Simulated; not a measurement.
The parent structure is BAs in the zinc blende structure (space group F-43m, No. 216; a = 4.784 Å).

The other end (x = 1) is BP in the zinc blende structure (space group F-43m, No. 216): 11.67 Å³/atom, gap 1.41 eV.

All numbers come from r2SCAN/PAW, no SOC.

For the base:

```
Property                             Value
---------------------  -------------------
Volume per atom                   13.69 Å³
Valence-band top at Γ  0.00, 0.00, 0.00 eV
```

The change: a fraction x = 0.667 of the As sites is given to P, ordered in a cell of 6 atoms (starting symmetry I-4m2) and fully relaxed.

Starting cell:

```yaml
crystal:
  lattice:
    - [0.00000, -2.31096, -2.31096]
    - [0.00000, -2.31096, 2.31096]
    - [-6.93288, 2.31096, 0.00000]
  atoms:
    - { symbol: P, position: [0.25000, 0.75000, 0.50000] }
    - { symbol: P, position: [0.58333, 0.08333, 0.16667] }
    - { symbol: As, position: [0.91667, 0.41667, 0.83333] }
    - { symbol: B, position: [0.00000, 0.00000, 0.00000] }
    - { symbol: B, position: [0.33333, 0.33333, 0.66667] }
    - { symbol: B, position: [0.66667, 0.66667, 0.33333] }
```

**Question.** Predict the new volume per atom.

**Answer.** The volume per atom drops by 1.373 Å³, from 13.69 Å³ to 12.31 Å³.

**Question.** How does this affect the mean first-shell distances?

**Answer.** The mean first-shell distances is As–B 2.043 Å (end compound 2.071 Å), P–B 1.979 Å (end compound 1.964 Å).

**Question.** What happens to the gap character?

**Answer.** The gap character (in this cell's own zone, which can be folded) amounts to indirect, Γ → k = (0.143, 0.143, -0.143) in the run's primitive reciprocal basis.

**Question.** Predict the new valence-band top at Γ.

**Answer.** The valence-band top at Γ (three highest levels, from the VBM) goes from 0.00, 0.00, 0.00 eV to 0.00, 0.00, -0.08 eV.

Each cell is one ordered arrangement of few atoms, which overstates ordering effects compared with a random alloy. Whether these cells are dynamically stable was not tested. k-point labels follow each cell's own Brillouin zone.
